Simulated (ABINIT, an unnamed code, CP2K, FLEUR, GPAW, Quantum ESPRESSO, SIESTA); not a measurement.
# Code comparison for BaS3 (P-42_1m, 8 atoms in the cell)

Self-consistent single point.

```xyz
8
Lattice="7.0966 0.0000 0.0000 0.0000 7.0966 0.0000 0.0000 0.0000 4.3037" Properties=species:S:1:pos:R:3 pbc="T T T"
Ba     3.5483     3.5483     0.0000
Ba     0.0000     0.0000     0.0000
S      4.8106     5.8342     2.0451
S      5.8342     2.2859     2.2586
S      2.2859     1.2623     2.0451
S      1.2623     4.8106     2.2586
S      3.5483     0.0000     0.9103
S      0.0000     3.5483     3.3934
```

All programs got the same cell, k-point mesh and kind of occupations (some realise fixed ones as a very narrow smearing) (in the unnamed code's words: kpoints.mp_grid.grid = 3 3 5; scf.occupations.method = fixed); potentials, basis and cutoffs are each program's usual ones.

```
code                                                                                                                                      model  pressure (GPa)  largest force (eV/Å)  gap on the mesh (eV)  k-points           cutoff
----------------  -----------------------------------------------------------------------------------------------------------------------------  --------------  --------------------  --------------------  --------  ---------------
FLEUR                                                                           PBEsol, all-electron FLAPW (FLEUR), scalar-relativistic valence               –                 0.364                 1.322         9  Kmax 4.3 1/bohr
SIESTA            GGA PBEsol, numerical atomic orbitals DZP, PseudoDojo PBEsol standard norm-conserving potentials (rewritten from UPF to PSML)           -3.78                 0.252                 1.845        23      grid 400 Ry
GPAW                                                                                      PBEsol, GPAW PAW datasets PBEsol (made by gpaw-setup)           -4.27                 0.350                 1.287         9           550 eV
ABINIT                                                           PBEsol, norm-conserving pseudopotentials (PseudoDojo nc-sr-04 PBEsol standard)           -4.59                 0.385                 1.307         9            28 Ha
CP2K                                                                 PBEsol, GPW, DZVP-MOLOPT-SR-GTH basis, GTH-PBE potentials (GTH_POTENTIALS)           -3.81                 0.313                 1.251        23      grid 500 Ry
Quantum ESPRESSO                                                          PBEsol, PseudoDojo standard norm-conserving (PBESOL) pseudopotentials           -4.59                 0.385                 1.307         9            60 Ry
unnamed                                                                                                         PBEsol, PAW files made with PBE           -4.56                 0.374                 1.319         9           420 eV
```

Size of the force on each atom (eV/Å): Sizes of forces hide their directions.

```csv
code,Ba1,Ba2,S3,S4,S5,S6,S7,S8
FLEUR,0.000,0.000,0.288,0.288,0.288,0.288,0.364,0.364
SIESTA,0.000,0.000,0.252,0.252,0.252,0.252,0.002,0.002
GPAW,0.000,0.000,0.273,0.273,0.273,0.273,0.350,0.350
ABINIT,0.000,0.000,0.310,0.310,0.310,0.310,0.385,0.385
CP2K,0.000,0.000,0.205,0.205,0.205,0.205,0.313,0.313
Quantum ESPRESSO,0.000,0.000,0.310,0.310,0.310,0.310,0.385,0.385
unnamed code,0.000,0.000,0.298,0.298,0.298,0.298,0.374,0.374
```

A dash marks a value that a program does not give, or that is left out as unsure.

Gaps are read on the mesh.

The spread over the programs that give each value: pressure within 0.81 GPa; largest force within 0.133 eV/Å; gap on the mesh within 0.594 eV.

The starting cell comes from a database of computed structures (which also holds hypothetical and non-ambient phases and stackings), without a prior relaxation at this level. Its lattice was rescaled by a random factor within 2.5 % of one. On the unnamed code's run: In the base run, with a pressure of about -5 GPa the cell is away from its equilibrium volume at this level.

**Question.** Why do the programs differ, and what cannot be compared?

**Answer.** Differences of this kind can come from the potentials, where these differ, and from what each basis and cutoff leave unconverged. The zero of total energies and Fermi levels follows the potentials and each program's conventions, so they are not compared here. SIESTA and CP2K use small atom-centred bases, whose incompleteness enters pressures, forces and empty levels differently from a plane-wave cutoff. FLEUR treats all electrons, but the usual bases taken here (sphere radii, linearisation, local orbitals, empty states) were not tested for convergence, so the values are no reference for the others. The unnamed code's pressure is given at a fixed set of plane waves, as the other plane-wave codes print theirs. The programs reduce the same mesh by symmetry to different extents, which changes the work and not the result. In the gap, SIESTA (by 0.538) lies more than 0.12 eV from the median of the plane-wave programs. In the force vectors, SIESTA (by 0.517) and CP2K (by 0.107) lie more than 0.08 eV/Å from the median of the plane-wave programs.

The unnamed code is a first-principles code.

Keys are those of the unnamed code.
